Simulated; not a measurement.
Start of a relaxation of (Al,Ti)N alloy cell Al3TiN4 (rock salt start), prepared with a machine-learned potential:

```
CELL_PARAMETERS angstrom
      0.00000     4.10660     4.10660
      4.13662    -0.01613     4.12273
      4.13662     4.12273    -0.01613
ATOMIC_POSITIONS crystal
  Al 0.00000 0.00000 0.00000
  Ti 0.00000 0.99999 0.50001
  Al 0.00000 0.49999 0.00001
  Al 0.00000 0.50000 0.50000
  Al 0.50000 0.00000 0.00000
  Ti 0.50000 0.99999 0.50001
  Al 0.50000 0.49999 0.00001
  Al 0.50000 0.50000 0.50000
  N  0.25000 0.26533 0.23467
  N  0.24285 0.25716 0.75714
  N  0.25715 0.74286 0.24284
  N  0.25000 0.73467 0.76533
  N  0.75000 0.26533 0.23467
  N  0.74285 0.25716 0.75714
  N  0.75715 0.74286 0.24284
  N  0.75000 0.73467 0.76533
```

Computed with PBE (plane waves to 420 eV, PAW). Scalar-relativistic, without spin–orbit coupling; the runs are not spin-polarised. Its k-point mesh 5×5×5, Fermi–Dirac width 0.05 eV.

Held fixed: nothing of the cell; free forces relaxed under 0.03 eV/Å.

Q: What does it relax into, and how much energy is released?

A: The energy falls by 0.041 eV, and the end has space group Cmmm, which the start had and the run cannot lower.

```
CELL_PARAMETERS angstrom
      0.00000     4.09810     4.09810
      4.13431    -0.03049     4.12860
      4.13431     4.12860    -0.03049
ATOMIC_POSITIONS crystal
  Al 0.00000 0.00000 0.00000
  Ti 0.00000 0.00000 0.50000
  Al 0.00000 0.50000 0.00000
  Al 0.00000 0.50000 0.50000
  Al 0.50000 0.00000 0.00000
  Ti 0.50000 0.00000 0.50000
  Al 0.50000 0.50000 0.00000
  Al 0.50000 0.50000 0.50000
  N  0.25000 0.26268 0.23732
  N  0.24524 0.25476 0.75475
  N  0.25476 0.74525 0.24524
  N  0.25000 0.73732 0.76268
  N  0.75000 0.26268 0.23732
  N  0.74524 0.25476 0.75475
  N  0.75476 0.74525 0.24524
  N  0.75000 0.73732 0.76268
```
